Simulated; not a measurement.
# How far PBE and r2SCAN part for Sn, pressure 7 GPa

Consider Sn in the diamond structure (space group Fd-3m, No. 227; a = 6.655 Å).

(Cell as relaxed with PBE.)

Levels (PAW): PBE (420 eV, scalar-relativistic without spin-orbit coupling); r2SCAN (500 eV, scalar-relativistic without spin-orbit coupling).

Each level relaxes its own structure.

```
base                      PBE    r2SCAN
-------------------  --------  --------
volume per atom      36.85 Å³  35.40 Å³
lattice parameter a   6.655 Å   6.567 Å
band gap                 zero      zero
```

One thing is altered: a hydrostatic pressure of 7 GPa.

```tsv
quantity	PBE	r2SCAN
shortest interatomic distance	2.751 Å	…
band gap	zero	…
```

Given the PBE results, estimate those of r2SCAN.


- shortest interatomic distance, r2SCAN: 2.730 Å
- band gap, r2SCAN: 0.29 eV

PBE's shortest interatomic distance lies 0.021 Å above r2SCAN's (0.8 %); they disagree on the band gap. Neither level is exact; r2SCAN is the comparison here, not a measurement.

Load acts through the strain it causes; cell and atoms are relaxed under it. Whether these cells are dynamically stable was not tested. Diamond-structure (grey) tin turns to the denser white tin already at ambient pressure on warming to room temperature, and pressure favours white tin further; that phase was not computed, so the compressed cell here is a hypothetical one, well past the real transition. The zero gap of unstrained grey tin is a real property: it is a zero-gap semimetal. Spin-orbit coupling, left out here, is strong in tin and would narrow the gap that r2SCAN opens under pressure.
